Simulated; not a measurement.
A structure of Pd 3C with extrinsic stacking, 10 layers off equilibrium:

```yaml
crystal:
  lattice:
    - [2.79001, 0.00000, 0.00000]
    - [-1.39501, 2.41622, 0.00000]
    - [0.00000, 0.00000, 22.78034]
  atoms:
    - { symbol: Pd, position: [0.00000, 0.00000, 0.00000] }
    - { symbol: Pd, position: [0.33333, 0.66667, 0.10000] }
    - { symbol: Pd, position: [0.66667, 0.33333, 0.20000] }
    - { symbol: Pd, position: [0.00000, 0.00000, 0.30000] }
    - { symbol: Pd, position: [0.33333, 0.66667, 0.40000] }
    - { symbol: Pd, position: [0.66667, 0.33333, 0.50000] }
    - { symbol: Pd, position: [0.00000, 0.00000, 0.60000] }
    - { symbol: Pd, position: [0.33333, 0.66667, 0.70000] }
    - { symbol: Pd, position: [0.66667, 0.33333, 0.80000] }
    - { symbol: Pd, position: [0.33333, 0.66667, 0.90000] }
```

Level of theory: PBE (plane waves to 420 eV, PAW). No spin–orbit coupling. Its k-point mesh 27×27×5, Fermi–Dirac width 0.1 eV.

Task: What forces act on the atoms (eV/Å, in the order given), and what is the pressure?

Result: 
| atom | Fx | Fy | Fz |
|---|---|---|---|
| Pd1 | 0.000 | 0.000 | -0.006 |
| Pd2 | 0.000 | 0.000 | 0.060 |
| Pd3 | 0.000 | 0.000 | -0.009 |
| Pd4 | 0.000 | 0.000 | 0.000 |
| Pd5 | 0.000 | 0.000 | 0.000 |
| Pd6 | 0.000 | 0.000 | 0.000 |
| Pd7 | 0.000 | 0.000 | 0.009 |
| Pd8 | 0.000 | 0.000 | -0.060 |
| Pd9 | 0.000 | 0.000 | 0.006 |
| Pd10 | 0.000 | 0.000 | 0.000 |

Pressure: 0.13 GPa.
